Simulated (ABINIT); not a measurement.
Input and output of a self-consistent single point for ScAg2 (I4mm, 3 atoms in the cell) (ABINIT)

Method of the run: PBEsol, norm-conserving pseudopotentials (PseudoDojo nc-sr-04 PBEsol standard) (plane waves; ABINIT 10.0.3).

The input file:

```
# ScAg2, PseudoDojo nc-sr-04 PBEsol standard
pp_dirpath "./"
pseudos "Sc.upf, Ag.upf"
acell 9.6980333950 9.6980333950 9.6980333950
rprim
        -0.3457608176    0.3457608176    0.8722951989
         0.3457608176   -0.3457608176    0.8722951989
         0.3457608176    0.3457608176   -0.8722951989
natom 3
ntypat 2
znucl 21 47
typat 1 2 2
xred
         0.0055850000    0.0055850000    0.0000000000
         0.6666400000    0.6666400000    0.0000000000
         0.3333600000    0.3333600000    0.0000000000
ecut 41 Ha
occopt 3
tsmear 0.00367493
nband 33
kptopt 1
ngkpt 6 6 6
nshiftk 1
shiftk 0 0 0
nstep 60
tolvrs 1.0e-12
prtwf 0
prtden 0
enunit 2
```

Output, abridged:

```
 Symmetries : space group I4 m m (#107); Bravais tI (body-center tetrag.)

 -outvars: echo values of preprocessed input variables --------
            acell      9.6980333950E+00  9.6980333950E+00  9.6980333950E+00 Bohr
             ecut      4.10000000E+01 Hartree
           enunit           2
              ixc     -116133
         kptrlatt        6    0    0      0    6    0      0    0    6
          kptrlen      4.02383995E+01
            natom           3
            nband          33
            ngfft          60      60      60
             nkpt          30
            nstep          60
             nsym           8
           ntypat           2
           occopt           3
            rprim     -3.4576081760E-01  3.4576081760E-01  8.7229519890E-01
                       3.4576081760E-01 -3.4576081760E-01  8.7229519890E-01
                       3.4576081760E-01  3.4576081760E-01 -8.7229519890E-01
          spgroup         107
           tolvrs      1.00000000E-12
           tsmear      3.67493000E-03 Hartree
            typat      1  2  2
             xred      5.5850000000E-03  5.5850000000E-03  0.0000000000E+00
                       6.6664000000E-01  6.6664000000E-01  0.0000000000E+00
                       3.3336000000E-01  3.3336000000E-01  0.0000000000E+00
            znucl       21.00000   47.00000

== DATASET  1 ==================================================================

 Real(R)+Recip(G) space primitive vectors, cartesian coordinates (Bohr,Bohr^-1):
 R(1)= -3.3532000  3.3532000  8.4595480  G(1)=  0.0000000  0.1491113  0.0591048
 R(2)=  3.3532000 -3.3532000  8.4595480  G(2)=  0.1491113  0.0000000  0.0591048
 R(3)=  3.3532000  3.3532000 -8.4595480  G(3)=  0.1491113  0.1491113  0.0000000
 Unit cell volume ucvol=  3.8047494E+02 bohr^3
 Angles (23,13,12)=  1.39543508E+02  1.39543508E+02  5.85470763E+01 degrees

 getcut: wavevector=  0.0000  0.0000  0.0000  ngfft=  60  60  60
         ecut(hartree)=     41.000   => boxcut(ratio)=   2.14660

12 -116133 2 -1 1642                          pspcod,pspxc,lmax,lloc,mmax
     nproj     2     2     2

12 -116133 2 -1 1538                          pspcod,pspxc,lmax,lloc,mmax
     nproj     2     2     2

   3.37519045E+03                                ecore*ucvol(ha*bohr**3)

_setup2: Arith. and geom. avg. npw (full set) are    4769.699    4769.685

--- !BeginCycle
solver: {iscf: 7, nstep: 60, nline: 4, wfoptalg: 0, }
tolerances: {tolvrs: 1.00E-12, }
...

     iter   Etot(hartree)      deltaE(h)  residm     vres2
 ETOT  1  -357.65351376076    -3.577E+02 1.849E-01 3.510E+03
 ETOT  2  -357.76000608885    -1.065E-01 2.272E-02 6.012E+03
 ETOT  3  -358.15355356077    -3.935E-01 1.378E-01 1.106E+02
 ETOT  4  -358.15839210537    -4.839E-03 8.658E-03 1.160E+01
 ETOT  5  -358.15912404226    -7.319E-04 1.807E-03 1.408E-01
 ETOT  6  -358.15912891442    -4.872E-06 1.947E-03 2.772E-02
   [... 3 lines left out ...]
 ETOT 10  -358.15913081242    -1.859E-09 7.039E-04 1.938E-08
 ETOT 11  -358.15913081241     4.150E-12 2.868E-04 5.645E-10
 ETOT 12  -358.15913081241     1.648E-12 4.331E-04 3.399E-11
 ETOT 13  -358.15913081241     3.752E-12 1.751E-04 4.320E-12
 ETOT 14  -358.15913081241    -6.651E-12 2.480E-04 2.574E-14

 At SCF step   14       vres2   =  2.57E-14 < tolvrs=  1.00E-12 =>converged.

 Cartesian components of stress tensor (hartree/bohr^3)
  sigma(1 1)=  1.18604702E-04  sigma(3 2)=  0.00000000E+00
  sigma(2 2)=  1.18604702E-04  sigma(3 1)=  0.00000000E+00
  sigma(3 3)=  1.55472075E-04  sigma(2 1)=  0.00000000E+00

 ----iterations are completed or convergence reached----

 reduced coordinates (array xred) for    3 atoms
       0.005585000000      0.005585000000      0.000000000000
       0.666640000000      0.666640000000      0.000000000000
       0.333360000000      0.333360000000      0.000000000000
 cartesian forces (eV/Angstrom) at end:
    1      0.00000000000000     0.00000000000000    -0.27642992966376
    2     -0.00000000000000    -0.00000000000000     0.14948764843991
    3     -0.00000000000000    -0.00000000000000     0.12694228122385
 frms,max,avg= 1.1297709E-01 2.7642993E-01   0.000E+00  0.000E+00 -4.926E-06 e/A
 length scales=  9.698033395000  9.698033395000  9.698033395000 bohr
              =  5.131978240779  5.131978240779  5.131978240779 angstroms
 Fermi (or HOMO) energy (hartree) =   0.35974   Average Vxc (hartree)=  -0.44038
 Eigenvalues (hartree) for nkpt=  30  k points:
 kpt#   1, nband= 33, wtk=  0.00463, kpt=  0.0000  0.0000  0.0000 (reduced coord)
  -3.03445   -3.03232   -1.69304   -1.69238   -1.69238   -1.69051   -1.68946   -1.68946
  -1.46689   -0.68496   -0.68275   -0.68275    0.09704    0.15156    0.16519    0.17070
   0.17804    0.18626    0.18626    0.18744    0.19344    0.19344    0.21864    0.33078
   0.38695    0.41027    0.41027    0.45490    0.45886    0.56325    0.69409    0.69457
   0.70083
      occupation numbers for kpt#   1
   2.00000    2.00000    2.00000    2.00000    2.00000    2.00000    2.00000    2.00000
   2.00000    2.00000    2.00000    2.00000    2.00000    2.00000    2.00000    2.00000
   2.00000    2.00000    2.00000    2.00000    2.00000    2.00000    2.00000    1.99924
   0.00122    0.00000    0.00000    0.00000    0.00000    0.00000    0.00000    0.00000
   0.00000
 prteigrs : prtvol=0 or 1, do not print more k-points.

 Fermi (or HOMO) energy (eV) =   9.78889   Average Vxc (eV)= -11.98343
 Eigenvalues (   eV  ) for nkpt=  30  k points:
 kpt#   1, nband= 33, wtk=  0.00463, kpt=  0.0000  0.0000  0.0000 (reduced coord)
 -82.57162  -82.51363  -46.07000  -46.05189  -46.05189  -46.00101  -45.97247  -45.97247
 -39.91622  -18.63880  -18.57865  -18.57865    2.64064    4.12408    4.49494    4.64511
   4.84464    5.06842    5.06842    5.10055    5.26370    5.26370    5.94937    9.00101
  10.52944   11.16407   11.16407   12.37852   12.48610   15.32686   18.88713   18.90031
  19.07049
 prteigrs : prtvol=0 or 1, do not print more k-points.

--- !EnergyTerms
comment             : Components of total free energy in Hartree
kinetic             :  1.23046436760176E+02
hartree             :  8.94243615497447E+01
xc                  : -5.39798200294520E+01
Ewald energy        : -2.35963599138854E+02
psp_core            :  8.87099289153518E+00
local_psp           : -2.87879515319992E+02
non_local_psp       : -1.67626825357464E+00
internal            : -3.58157411540417E+02
'-kT*entropy'       : -1.71927199831808E-03
total_energy        : -3.58159130812415E+02
total_energy_eV     : -9.74600559150058E+03
band_energy         : -3.44537841617786E+01
...

-Cartesian components of stress tensor (GPa)         [Pressure= -3.8510E+00 GPa]
- sigma(1 1)=  3.48947022E+00  sigma(3 2)=  0.00000000E+00
- sigma(2 2)=  3.48947022E+00  sigma(3 1)=  0.00000000E+00
- sigma(3 3)=  4.57414559E+00  sigma(2 1)=  0.00000000E+00

 Calculation completed.
```

The run converged in 14 iterations.

The starting cell comes from a database of computed structures (which also holds hypothetical and non-ambient phases and stackings), without a prior relaxation at this level. Its lattice was rescaled by up to half a per cent. One atom was moved a little off its site on purpose. With a pressure of about -4 GPa the cell is away from its equilibrium volume at this level.

Cost on one core of a shared machine: roughly 7 min.
